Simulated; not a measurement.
**Formation energies halides**

Each is the energy of the compound less that of its elements in their usual solids (graphite, black P, α-B, solid Br, I and Hg) or diatomic gases, per atom. Values in eV/atom.

All numbers come from an electronic-structure code, plane waves with PAW, the program's default PAW set, cutoff 420 eV, 500 eV for r2SCAN. The structures are at rest with PBE+D3(BJ); other levels are single points on them. HSE06 runs on coarser k-point meshes, mended by the PBE difference between the two meshes. Some cells are metallic or hold partly filled levels, where a hybrid on a coarse mesh is less sure. Neutral cells; Fermi-Dirac smearing of at most 0.10 eV in the solids, energies taken to zero width. The lattices are those relaxed with PBE+D3(BJ), so at other levels the solids can be strained, which adds to the spread. A dispersion term (D3(BJ), or D4 for r2SCAN) was computed beside these levels and is taken off wherever the name lacks it. Static lattices, no vibrational contributions. The runs are scalar-relativistic, without spin-orbit coupling.

```json
[
 {"system": "AgI (wurtzite)", "PBE": "-0.29", "PBE+D3(BJ)": "-0.15", "r2SCAN": "-0.31", "r2SCAN+D4": "-0.28", "HSE06": "-0.44"},
 {"system": "AgI (zinc blende)", "PBE": "-0.29", "PBE+D3(BJ)": "-0.15", "r2SCAN": "-0.31", "r2SCAN+D4": "-0.28", "HSE06": "-0.44"},
 {"system": "LiI (rock salt)", "PBE": "-1.21", "PBE+D3(BJ)": "-1.25", "r2SCAN": "-1.37", "r2SCAN+D4": "-1.38", "HSE06": "-1.35"},
 {"system": "AgBr (rock salt)", "PBE": "-0.33", "PBE+D3(BJ)": "-0.28", "r2SCAN": "-0.46", "r2SCAN+D4": "-0.45", "HSE06": "-0.51"},
 {"system": "PbI2 (CdI2 type)", "PBE": "-0.68", "PBE+D3(BJ)": "-0.63", "r2SCAN": "-0.77", "r2SCAN+D4": "-0.76", "HSE06": "-0.75"}
]
```

Shifts between the levels in this table:
- PBE+D3(BJ) less PBE: mean 0.07, median 0.05, from -0.03 to 0.14 eV/atom.
- r2SCAN less PBE: mean -0.09, median -0.09, from -0.16 to -0.03 eV/atom.
- r2SCAN+D4 less PBE: mean -0.07, median -0.08, from -0.16 to 0.01 eV/atom.
- HSE06 less PBE: mean -0.14, median -0.15, from -0.18 to -0.07 eV/atom.

The five rows are a draw from the systems computed at all these levels, not a survey.
